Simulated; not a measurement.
## ZnSiP2: response to strain

Consider ZnSiP₂ in the chalcopyrite structure (space group I-42d, No. 122; a = 5.306 Å, c = 10.380 Å). Axes: x, y, z lie along a, b, c of the conventional cell.

Strains are applied to the cell and any free atomic positions relax.

Method: LDA, PAW, 420 eV (no SOC).

Candidates:
(a) uniaxial strain ε_xx = −1.50 %
(b) uniaxial strain ε_xx = −3.00 %
(c) uniaxial strain ε_xx = −2.25 %

Base values:

The band gap is 1.11 eV.

Problem. Order them by band gap, highest first.

Solution. (a) uniaxial strain ε_xx = −1.50 % (1.11 eV), (c) uniaxial strain ε_xx = −2.25 % (1.07 eV), (b) uniaxial strain ε_xx = −3.00 % (0.99 eV)

Whether these cells are dynamically stable was not tested.
